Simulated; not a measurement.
# Effect of biaxial strain +1.90 %, plane normal [001], relaxed out of plane on MnSi

The reference is MnSi (space group P2_13, No. 198; a = 4.5566 Å; ferromagnetic, 8.1 μB per cell of four Mn). r2SCAN strongly overestimates the moment here: real MnSi is a weak itinerant magnet with a long-period helical order. Axes: x, y, z lie along the cube axes.

Perturbation: biaxial strain +1.90 %, plane normal [001], relaxed out of plane (Cartesian); in-plane vectors clamped, the third vector and the atoms free.

Method: Kohn–Sham DFT with the r2SCAN functional, run with PAW and 500 eV plane waves, scalar-relativistic without spin-orbit coupling. Γ-centred 10×10×10 mesh, Fermi–Dirac width 0.05 eV.

The space group becomes P2_12_12_1 (No. 19) (base: P2_13 (No. 198)) and the shortest interatomic distance rises by 0.019 Å to 2.338 Å. The pressure (mean of the normal stresses, compression positive) goes from zero to -4.6 GPa and the band gap stays zero. The magnetic state is still ferromagnetic and the out-of-plane strain is -1.02 % (rough). The mean in-plane stress (compression positive) amounts to -6.9 GPa (rough).

Cost of the whole job for the changed cell (relaxation, final SCF and bands): roughly 50 core-minutes.

The magnetic state is the one reached from the starting moments; the real material's order can differ, and small cells can't hold many antiferromagnetic ones. Without a gap, meshes like the base's 10×10×10 leave anisotropic stresses uncertain by several tenths of a GPa, and small strain energies with them. No phonon test of stability was made.
